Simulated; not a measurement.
Unnamed-code run on a (110) slab of Al (cut from a parent of space group no. 225; 12 atoms in the cell): self-consistent single point.

Method of the run: PBE, PAW files (plane waves; the unnamed code).

```xyz
12
Lattice="4.1072 0.0000 0.0000 0.0000 5.8084 0.0000 0.0000 0.0000 19.1398" Properties=species:S:1:pos:R:3 pbc="T T T"
Al     0.0000     2.6622     7.4279
Al     2.0536     1.2101     6.0000
Al     2.0536     4.1143     6.0000
Al     0.0000     5.5664     7.4279
Al     0.0000     5.5664    10.2839
Al     2.0536     4.1143     8.8559
Al     2.0536     1.2101     8.8559
Al     0.0000     2.6622    10.2839
Al     0.0000     2.6622    13.1398
Al     2.0536     1.2101    11.7119
Al     2.0536     4.1143    11.7119
Al     0.0000     5.5664    13.1398
```

Reference input (self-consistent single point, DFT, PBE, plane waves, PAW files): kpoints.mp_grid.grid = 11 8 1; hamiltonian.xc = pbe; hamiltonian.pseudopotentials = {kind: paw} (the program's default PAW files); scf.occupations.method = cold; scf.occupations.width = 0.0037 Ry. This run's input differs from it in these lines:

Unnamed-code input:
```diff
@@ -24,3 +24,3 @@
 scf:
-  occupations: { method: cold, width: 0.0037 Ry }
+  occupations: { method: gaussian, width: 0.022 Ry }
 output:
```

Output (repeated stretches shortened):

```
SCF iter   1: F=—  HF=-6449.082867 eV  |F-HF|=—  |Δ(HF+E_count)|=         —  Δρ=1.93e-2  dr2=1.68e1  ethr=3.10e-3  ⟨swp⟩=7.4  Hψ=5396  notcnv=0
all-band conjugate gradients solve this SCF's bands
preconditioner: auto → LDOS
SCF iter   2: F=—  HF=-6447.134807 eV  |F-HF|=—  |Δ(HF+E_count)|=    1.95e0  Δρ=9.69e-3  dr2=1.80e0  ethr=3.10e-3  ⟨swp⟩=4.0  Hψ=2298  notcnv=0  defer=62
   [... lines left out ...]
SCF iter   5: F=—  HF=-6446.985288 eV  |F-HF|=—  |Δ(HF+E_count)|=   3.43e-4  Δρ=1.41e-4  dr2=2.65e-4  ethr=6.93e-6  ⟨swp⟩=2.3  Hψ=1454  notcnv=0  defer=58
SCF iter   6: F=—  HF=-6446.985354 eV  |F-HF|=—  |Δ(HF+E_count)|=   6.55e-5  Δρ=2.78e-5  dr2=1.32e-5  ethr=7.37e-7  ⟨swp⟩=2.3  Hψ=1197  notcnv=0  defer=58
SCF iter   7: F=—  HF=-6446.985250 eV  |F-HF|=—  |Δ(HF+E_count)|=   1.03e-4  Δρ=5.35e-6  dr2=7.14e-7  ethr=3.66e-8  ⟨swp⟩=2.3  Hψ=1486  notcnv=0  defer=58
SCF iter   8: F=-6446.985250 eV  HF=-6446.985250 eV  |F-HF|=3.20e-9  |Δ(HF+E_count)|=   4.61e-8  Δρ=8.77e-7  dr2=9.39e-9  ethr=2.78e-10  ⟨swp⟩=18.3  Hψ=6129  notcnv=0
SCF 1 converged in 8 iterations: F = -6446.985250 eV  dr2 = 9.39e-9
Free energy (F): -6446.985250 eV
Internal energy: -6446.698356 eV  (E = F + TS)
E sigma→0 (E₀):  -6446.841803 eV
Entropy (-TS):   -0.286894 eV (-23.908 meV/atom)
Fermi energy:    1.308792 eV
--- Forces (eV/Å), atoms counted from 1 ---
  atom   1  Al    -0.00000000    -0.00000000    -0.16397481
  atom   2  Al     0.00000000     0.00000000     0.33955365
  atom   3  Al     0.00000000     0.00000000     0.33955365
  atom   4  Al     0.00000000     0.00000000    -0.16397481
  atom   5  Al    -0.00000000    -0.00000000    -0.10222515
  atom   6  Al     0.00000000     0.00000000     0.10222515
  atom   7  Al     0.00000000     0.00000000     0.10222515
  atom   8  Al     0.00000000    -0.00000000    -0.10222515
  atom   9  Al     0.00000000    -0.00000000    -0.33955365
   [... lines left out ...]
  atom  12  Al     0.00000000    -0.00000000    -0.33955365
--- Stress (GPa, compression-positive) ---
       -1.696261      -0.000000       0.000000
        0.000000      -2.182437       0.000000
        0.000000       0.000000      -1.310870
  P = ⅓ Tr σ = -1.7299 GPa (-17.299 kbar)
  The stress holds the Pulay correction. Without it, at fixed plane waves, as pw.x and ABINIT print it: P = -1.7445 GPa
```

The run converged in 8 iterations. Against the reference run the free energy goes down by 12.0 meV/atom and the largest force goes from 0.368 to 0.340 eV/Å.

The starting cell comes from a database of computed structures (which also holds hypothetical and non-ambient phases and stackings), without a prior relaxation at this level. The slab is cut from that crystal, and its faces are unrelaxed. Its lattice was rescaled in the plane by a random factor within 2.5 % of one.
